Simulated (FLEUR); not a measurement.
Worked example: self-consistent single point of ZnS (P6_3mc, 4 atoms in the cell) in FLEUR.

Method: LDA (Perdew-Zunger), all-electron FLAPW (FLEUR), scalar-relativistic valence in FLEUR.

```xyz
4
Lattice="3.7620 0.0000 0.0000 -1.8810 3.2580 0.0000 0.0000 0.0000 6.1662" Properties=species:S:1:pos:R:3 pbc="T T T"
Zn     0.0000     2.1720     0.0009
Zn     1.8810     1.0860     3.0840
S      0.0000     2.1720     2.3115
S      1.8810     1.0860     5.3946
```

Reference input (self-consistent single point, DFT, PBE, all-electron FLAPW (FLEUR), scalar-relativistic valence): Kmax = 4.1 1/bohr; GmaxXC = 16.4 1/bohr; xcFunctional = pbe; jspins = 1; l_soc = F; mode = hist; fermiSmearingEnergy = 0.00183747 Htr; mesh (inpgen div1-3) = 5 5 3; inpgen gamma flag = false; Gmax = 16.4 1/bohr; numbands = 0; maxIterBroyd = 15. This run's input differs from it in these lines:

```diff
@@ -16,2 +16,3 @@
 &comp jspins=1 /
+&exco xctyp='pz' /
 &kpt div1=5 div2=5 div3=3 /
@@ -28,3 +29,3 @@
       <coreElectrons ctail="T" frcor="F" kcrel="0" coretail_lmax="0"/>
-      <xcFunctional name="pbe" relativisticCorrections="F"/>
+      <xcFunctional name="pz" relativisticCorrections="F"/>
       <magnetism jspins="1"/>
```

Log, with long lists cut:

```
 Iteration:     1   Distance:      10.74037154 me/bohr^3
 Iteration:     2   Distance:       9.32669550 me/bohr^3
 Iteration:     3   Distance:       5.65615342 me/bohr^3
 Iteration:     4   Distance:       2.99542195 me/bohr^3
 Iteration:     5   Distance:       2.55911674 me/bohr^3
   [... 8 lines left out ...]
 Iteration:    14   Distance:       0.00005326 me/bohr^3
 Iteration:    15   Distance:       0.00002115 me/bohr^3
 Iteration:    16   Distance:       0.00001757 me/bohr^3
 Iteration:    17   Distance:       0.00000661 me/bohr^3
 Reset of history
 Run finished successfully
 Stop message:
   Structural relaxation: new displacements generated

[file out, last iteration]
             iter=     18
[...]
          total density-effective poten   -6.9497348864E+03
          total charge density-energy d   -1.8677659462E+02
 Updated energy parameters for spin:           1
[...]
 fermi energy and band-weighting factors:

[...]
FERMIE:
          first approx. to ef    (T=0)  :   0.166965 htr   (energy of the highest occ. eigenvalue)
          number of occ. states  (T=0)  :        180
          first approx. to seigv (T=0)  :  -1.706516 htr
          sum of weights of occ. states :  18.000000
          sum of semicore charge        :   0.000000 e
FERHIS:  Fermi-Energy by histogram:
          bandgap                     :   0.077516 htr
   [... lines left out ...]
          charge neutrality (T=0)     :   0.000000    (zero if the highest occ. eigenvalue is "entirely" occupied)
 Direct bandgap for spin            1 :    7.7515892274720388E-002  Htr
 ---->    free energy=                     -4383.0217844317 htr
   [... lines left out ...]
      extrapolation for T->0
 ---->    total electron energy=           -4383.0217844317 htr
 ***** TOTAL FORCES ON ATOMS *****
 TOTAL FORCE FOR ATOM TYPE=  1  X=  3.555   Y= -2.052   Z=  0.002
                       FX_TOT= 0.000000 FY_TOT= 0.000000 FZ_TOT= 0.000384
 TOTAL FORCE FOR ATOM TYPE=  2  X=  3.555   Y= -2.052   Z=  4.368
                       FX_TOT= 0.000000 FY_TOT= 0.000000 FZ_TOT=-0.000385
```

The run converged in 17 iterations. FLEUR gives forces in its relaxation mode, with a further iteration, so its stop message speaks of a relaxation. 

The starting cell comes from a database of computed structures (which also holds hypothetical and non-ambient phases and stackings), without a prior relaxation at this level. Its lattice was rescaled by a random factor within 2.5 % of one. Values depend on the basis (sphere radii, cutoffs, local orbitals), which need not be converged.

These are the values that this program gave, and no reference: the default basis lacks the next d shell.

Cost on one core of a shared machine: roughly 80 s.
